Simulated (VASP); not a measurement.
**GaP: stress against strain**

GaP (zinc blende, F-43m, 20.045 Å³/atom and stress up to 0.18 GPa in the relaxed cell, cube axes along x, y and z) under a strain ε along a cube axis (axis z), the other axes held. PBEsol in VASP (plane waves, PAW), 480 eV, 10×10×10 Γ-centred mesh, Gaussian smearing 0.05 eV; ions are relaxed, or left where forces stay under 0.02 eV/Å, within the symmetry of each cell. Stress is positive for a compressed cell.

Here s stands for strain and y for stress zz.

```csv
strain (%),stress zz (GPa)
-1.50,2.25
-1.00,1.55
-0.50,0.86
0.00,0.18
0.50,-0.49
1.00,-1.16
1.50,-1.82
3.00,?
```

Fit y against s with a straight line, and predict the withheld value at s = 3.00.

Means: s 0, y 0.196. About the means, the sum of products is -9.4900 and the sum of squares of s is 7.0000; the slope is their ratio. Least squares gives y = 0.196 - 1.3557·s. Residuals (row less fit): 0.020, -0.002, -0.014, -0.016, -0.008, 0.000, 0.018; standard error 0.016 (degrees of freedom: 5). The slope gives the elastic constant C11 = 135.6 ± 0.6 GPa (± standard error of the fit, which holds the terms cut off). At the withheld row, y = 0.196 - 1.3557 × 3.0 = -3.871 GPa. The calculation gives -3.74 GPa, 0.131 GPa above the prediction (2.2 % of the range of y in the table). The row lies outside the fitted rows, so this is an extrapolation. From the scatter of the fitted rows alone, a prediction at this place has a standard error of 0.025 GPa, so the miss is 5.2 times that.

A polynomial of degree 2 through the 12 other runs of the series gives -3.75 there, so most of the miss is curvature that the fit leaves out. Rows are the converged runs of the series near zero and its far end, less any whose ions stayed unrelaxed beside relaxed ones; series whose fitted rows scatter by over a few per cent of the range, as at a crossing or softening among them, aren't shown in this form. Most that stay on the fit to the last digits aren't either.
